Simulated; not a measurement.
Partial pair distribution functions of a relaxed model of amorphous Si$_{30}$N$_{41}$La, broadened by 0.06 Å; density 3.14 g/cm³. These are PBE, scalar-relativistic without spin-orbit coupling (plane waves to 420 eV, PAW) values and carry that method's errors.

The cell was made by melting and quenching with the CHGNet potential and then relaxed with DFT. N atoms were pushed apart under 1.9 Å during the dynamics, to hinder bonds among them. The hot cell started wider than the set density and was brought back towards it in steps. It is the lowest in DFT energy of 2 quenches. It is a model cell: composition and starting density were chosen by hand, and all elements were melted together. No dispersion term was used. Its density started from a set value of 3.14 and ended at 3.14 g/cm³. The simulated quench (nominally 300 K/ps over its main leg) is rapid and tends to freeze in more defects than a deposited or slowly cooled glass has. One small periodic cell is one sample of the glass; other quenches scatter about these values. The volume was free in the relaxation, at fixed shape. Stress components on the final sampling reach 5.8 GPa.

```
r (Å)  g Si-N  g N-La  g Si-Si  g N-N
-----  ------  ------  -------  -----
1.45     0.00    0.00     0.00   0.00
1.55     0.24    0.00     0.00   0.00
1.65     3.86    0.00     0.00   0.00
1.75    10.68    0.00     0.00   0.00
1.85     4.83    0.00     0.00   0.00
1.95     0.92    0.00     0.00   0.00
2.05     0.13    0.00     0.01   0.00
2.15     0.05    0.00     0.12   0.00
2.25     0.05    0.23     0.23   0.01
2.35     0.01    1.80     0.52   0.21
2.45     0.05    1.84     0.75   0.80
2.55     0.03    1.38     0.72   1.00
2.65     0.01    0.14     0.71   1.88
2.75     0.09    0.76     1.20   3.36
2.85     0.29    1.80     2.39   3.52
2.95     0.37    2.27     2.86   2.76
3.05     0.63    0.78     2.61   2.13
3.15     0.90    0.30     2.71   1.39
3.25     0.96    3.15     1.79   0.87
3.35     1.26    2.72     1.05   0.53
3.45     1.33    0.97     0.58   0.57
3.55     1.19    0.12     0.38   0.51
3.65     1.00    0.04     0.28   0.48
3.75     1.26    0.54     0.39   0.38
3.85     1.23    0.71     0.31   0.43
3.95     1.17    1.33     0.51   0.46
4.05     1.34    0.72     0.94   0.49
4.15     1.52    1.17     1.01   0.53
4.25     1.59    1.74     0.78   0.61
4.35     1.62    0.47     0.85   0.79
4.45     1.37    0.11     0.72   0.85
4.55     1.06    0.53     0.83   0.94
4.65     1.01    1.04     0.93   1.23
```

Within 2.28 Å each Si has 4.07 N neighbours on average.
